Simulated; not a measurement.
**How a calculation on a (111) slab of Pd (cut from a parent of space group no. 225; 20 atoms in the cell) responds to its settings**

```yaml
crystal:
  lattice:
    - [5.61801, 0.00000, 0.00000]
    - [2.80900, 4.86534, 0.00000]
    - [0.00000, 0.00000, 21.04660]
  atoms:
    - { symbol: Pd, position: [0.83333, 0.83333, 0.28508] }
    - { symbol: Pd, position: [0.33333, 0.33333, 0.28508] }
    - { symbol: Pd, position: [0.83333, 0.33333, 0.28508] }
    - { symbol: Pd, position: [0.33333, 0.83333, 0.28508] }
    - { symbol: Pd, position: [0.50000, 0.50000, 0.39254] }
    - { symbol: Pd, position: [0.00000, 0.00000, 0.39254] }
    - { symbol: Pd, position: [0.50000, 0.00000, 0.39254] }
    - { symbol: Pd, position: [0.00000, 0.50000, 0.39254] }
    - { symbol: Pd, position: [0.16667, 0.16667, 0.50000] }
    - { symbol: Pd, position: [0.66667, 0.66667, 0.50000] }
    - { symbol: Pd, position: [0.16667, 0.66667, 0.50000] }
    - { symbol: Pd, position: [0.66667, 0.16667, 0.50000] }
    - { symbol: Pd, position: [0.83333, 0.83333, 0.60746] }
    - { symbol: Pd, position: [0.33333, 0.33333, 0.60746] }
    - { symbol: Pd, position: [0.83333, 0.33333, 0.60746] }
    - { symbol: Pd, position: [0.33333, 0.83333, 0.60746] }
    - { symbol: Pd, position: [0.50000, 0.50000, 0.71492] }
    - { symbol: Pd, position: [0.00000, 0.00000, 0.71492] }
    - { symbol: Pd, position: [0.50000, 0.00000, 0.71492] }
    - { symbol: Pd, position: [0.00000, 0.50000, 0.71492] }
```

Base run A: PBE, PAW files run with an electronic-structure code, self-consistent single point.

Its settings: basis.ecutwfc = 420 eV; kpoints.mp_grid.grid = 6 6 1; hamiltonian.xc = pbe; hamiltonian.pseudopotentials = {kind: paw} (the program's default PAW files); scf.occupations.method = methfessel_paxton; scf.occupations.width = 0.1 eV.

The starting cell comes from a database of computed structures (which also holds hypothetical and non-ambient phases and stackings), without a prior relaxation at this level. The slab is cut from that crystal, and its faces are unrelaxed. Its lattice was rescaled in the plane by a random factor within 2.5 % of one. Spin polarisation is off.

ΔF is the free energy per atom less that of run A. 

Run A gave: largest force (eV/Å) 0.098.

Runs:
- B: lattice scaled in the plane by 0.97
- C: lattice scaled in the plane by 0.97; basis.ecutwfc: 420 eV → 250 eV
- D: lattice scaled in the plane by 0.985
- E: lattice scaled in the plane by 0.985; basis.ecutwfc: 420 eV → 250 eV
- F: lattice scaled in the plane by 1.015
- G: lattice scaled in the plane by 1.015; basis.ecutwfc: 420 eV → 250 eV
- H: lattice scaled in the plane by 1.03
- I: lattice scaled in the plane by 1.03; basis.ecutwfc: 420 eV → 250 eV
- J: basis.ecutwfc: 420 eV → 250 eV

**Question.** What does run G change against A?

**Answer.** The free energy goes up by 1.38 eV/atom and the largest force goes from 0.098 to 0.176 eV/Å.

**Question.** What does run J change against A?

**Answer.** The free energy rises by 1.37 eV/atom and the largest force goes from 0.098 to 0.179 eV/Å.

**Question.** What does run B change against A?

**Answer.** The free energy goes down by 4.2 meV/atom and the largest force goes from 0.098 to 0.342 eV/Å.

```
run  ΔF (meV/atom)  largest force (eV/Å)
---  -------------  --------------------
A             0.00                 0.098
B             -4.2                 0.342
C           1371.3                 0.557
D            -10.5                 0.167
E           1357.8                 0.343
F             24.2                 0.157
G           1382.8                 0.176
H             59.5                 0.306
I           1408.8                 0.194
J           1374.9                 0.179
```

Keys are those of the program.
